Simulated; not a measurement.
Density of states of MgB2 (P1, 3 atoms in the cell).

```
MgB2
1.0
    3.06276     0.00000     0.00000
   -1.53138     2.65243     0.00000
    0.00000     0.00000     3.52087
Mg B
1 2
Direct
  0.99962   0.99551   0.00590
  0.66743   0.33677   0.49901
  0.33295   0.66772   0.49509
```

Method: PBEsol, PAW files made with PBE (plane waves).

SCF settings: basis.ecutwfc = 420 eV; kpoints.mp_grid.grid = 8 8 6; hamiltonian.xc = pbesol; hamiltonian.pseudopotentials = {kind: paw} (the program's default PAW files); scf.occupations.method = cold; scf.occupations.width = 0.272 eV. Keys of the DOS step: output.dos.nscf_kmesh.grid = 8 8 6.

The starting cell comes from a database of computed structures (which also holds hypothetical and non-ambient phases and stackings), without a prior relaxation at this level. Its atoms were displaced at random from the sites of space group no. 191.

Total DOS (both spins), as means of the tabulated values in each energy bin; the zero is the program's Fermi level or highest filled level, and the curve is cut to this window:

(E (eV), states/eV/cell): (-7.75, 0.29); (-7.25, 0.29); (-6.75, 0.62); (-6.25, 0.73); (-5.75, 0.65); (-5.25, 0.74); (-4.75, 0.70); (-4.25, 0.75); (-3.75, 0.97); (-3.25, 0.88); (-2.75, 1.20); (-2.25, 1.17); (-1.75, 0.98); (-1.25, 0.97); (-0.75, 0.85); (-0.25, 0.74); (0.25, 0.52); (0.75, 0.29)

Around zero the curve holds about 0.7 states/eV/cell.

Keys are those of the program.
